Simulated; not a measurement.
Results of r²SCAN0 (PAW) for Na3SbSe4 (I-43m, No. 217, 8 atoms in the cell; start COD 7222865).

Numerical settings: plane-wave cutoff 520 eV, 4×4×4 k mesh, Fermi–Dirac smearing 0.01 eV, scalar-relativistic PAW data made under PBE.

Cell (measured lattice):

```
CELL_PARAMETERS angstrom
     -3.75050     3.75050     3.75050
      3.75050    -3.75050     3.75050
      3.75050     3.75050    -3.75050
ATOMIC_POSITIONS crystal
  Sb 0.00000 0.00000 0.00000
  Se 0.38040 0.38040 0.38040
  Se 0.61960 0.00000 0.00000
  Se 0.00000 0.00000 0.61960
  Se 0.00000 0.61960 0.00000
  Na 0.00000 0.50000 0.50000
  Na 0.50000 0.00000 0.50000
  Na 0.50000 0.50000 0.00000
```

Give the computed band gap and direct gap at Γ.


band gap: 3.05 eV (on the SCF k mesh)
direct gap at Γ: 3.84 eV

Note: the file's cell can be that of a phase stable at another temperature; cell and atoms aren't relaxed at this level (largest force component 0.02 eV/Å, pressure -0.3 GPa).

Spin–orbit coupling is not included; with these elements it can move the gap by several tenths of an eV or more.

Static lattice: no zero-point or thermal effects.
